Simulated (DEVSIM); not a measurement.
# TaN/ZrO2/p-Ge capacitor

System: TaN/ZrO2/p-Ge capacitor, at 400 K.

```csv
layer (left to right),material,thickness (nm),Na (cm⁻³)
1,ZrO2,13.0,-
2,Ge,520,1.3e18
```

Metal gate on the left, work function 4.4 eV. Fixed charge at the semiconductor interface 0 cm⁻² (in units of +e); interface traps 1e11 cm⁻² eV⁻¹, uniform in energy, neutral level at 0.3 of the gap above the valence band.

Constants are typed, rounded textbook-type inputs, not results; the design itself was drawn at random and stands for no fabricated device. Values at 300 K; Nc and Nv go as T^1.5, mobilities as T to minus their exponent, the gap by Varshni's rule with the affinity fixed.

```tsv
parameter	ZrO2	Ge
gap (eV)	5.7	0.664
affinity (eV)	2.6	4
permittivity	25	16
Nc (cm⁻³)	-	1.04e19
Nv (cm⁻³)	-	6e18
Varshni α (eV/K)	-	0.000477
Varshni β (K)	-	235
```

Simulated with DEVSIM: 1D Poisson equation in equilibrium, Boltzmann statistics, complete ionisation; no quantum confinement or tunnelling. Metal contacts follow the ideal Schottky-Mott rule: no Fermi-level pinning, no interface dipoles.

```
Item                                             Value
----------------------------------------  ------------
Flat-band voltage                              -0.16 V
Threshold voltage (band bending 2φF)            0.63 V
Minimum of the low-frequency capacitance  0.505 μF/cm²
Capacitance of the dielectric stack        1.70 μF/cm²
```
